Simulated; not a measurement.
Consider Cr in the bcc (W type) structure (space group Im-3m, No. 229; non-magnetic).

```xyz
1
Lattice="-1.4147 1.4147 1.4147 1.4147 -1.4147 1.4147 1.4147 1.4147 -1.4147" Properties=species:S:1:pos:R:3 pbc="T T T"
Cr     0.0000     0.0000     0.0000
```

The other end (x = 1) is Fe in the bcc (W type) structure (space group Im-3m, No. 229; ferromagnetic): 11.75 Å³/atom, gap zero.

Calculations: r2SCAN, spin-orbit coupling left out.

Before the change:

The band gap comes out as zero.

Perturbation: Fe replaces 50.0 % of the Cr, ordered in a cell of 4 atoms (starting symmetry Cmme) and fully relaxed.

Tabulated Pauling electronegativity and covalent radius: Cr 1.66, 1.39 Å; Fe 1.83, 1.32 Å.

Starting cell:

```
CELL_PARAMETERS angstrom
     -1.42351     1.42351    -1.42351
      1.42351    -1.42351    -1.42351
     -5.69406    -5.69406     0.00000
ATOMIC_POSITIONS crystal
  Fe 0.00000 0.00000 0.00000
  Fe 0.50000 0.50000 0.75000
  Cr 0.00000 0.00000 0.50000
  Cr 0.50000 0.50000 0.25000
```

Problem. Predict the new mixing energy.

Solution. The mixing energy is +0.06 eV/atom against non-magnetic bcc Cr and ferromagnetic bcc Fe (to 0.01 eV only: unlike meshes or grids). In the alloy, the Fe moments are parallel and Cr carries only small opposite ones. A reference of antiferromagnetic Cr, where that is lower in energy, would make the mixing energy more positive.

The magnetic state is the one reached from the starting moments; the real material's order can differ, and small cells can't hold many antiferromagnetic ones. Each cell is one ordered arrangement of few atoms, which overstates ordering effects compared with a random alloy. No phonon test of stability was made. Starting moments died away, wholly or in part, for x(Fe) = 0.5, 4 atoms, Cmme and the base; another magnetic solution may exist. Spin-polarised in the final run: CrFe and Fe; the other runs are not. Real Cr is antiferromagnetic at low temperature and ambient pressure, an order that this cell doesn't hold.
